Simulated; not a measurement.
**OH on the 1x1 (0001) surface of hexagonal WC (cut with top plane W), one in a 2x2 cell, started at the site 'bridge W-W (span 2.9 Å)'**

These are PBE (plane waves to 420 eV, PAW) values and carry that method's errors.

Slab: 30 atoms, 8.4 Å thick at the start under the adsorbate (thin: gaps and levels are the slab's own); k 6x6x1, smearing 0.1 eV, dipole-corrected; 12 atoms held, the rest relaxed; start symmetry kept, larger cells not searched; no spin, no spin-orbit, no U, no dispersion correction. At the end it is bonded to 3 W. In PBE it is, or lies within 0.03 eV of, the lowest of the starts that converged.

The adsorption energy against H2O(g) − ½ H2(g) comes out as -1.23 eV and the work function of the top face is 2.88 eV. The change of the work function is -2.02 eV and the change of the step from the bottom to the top vacuum level, against the clean slab is -2.00 eV. The energy released by relaxation comes out as 0.94 eV and the height of the binding atom over the mean of the host atoms within 0.3 Å of the top one is 1.339 Å. The nearest host atoms of the binding atom is W at 2.18 Å, W at 2.18 Å, W at 2.18 Å and the largest move of a host atom is 0.04 Å. The note comes out as the adsorbate left its starting site by 0.8 Å. The cost is about 40 core-minutes (a rough figure).

A negative adsorption energy means that the adsorbate is more stable on the surface than in its reference.
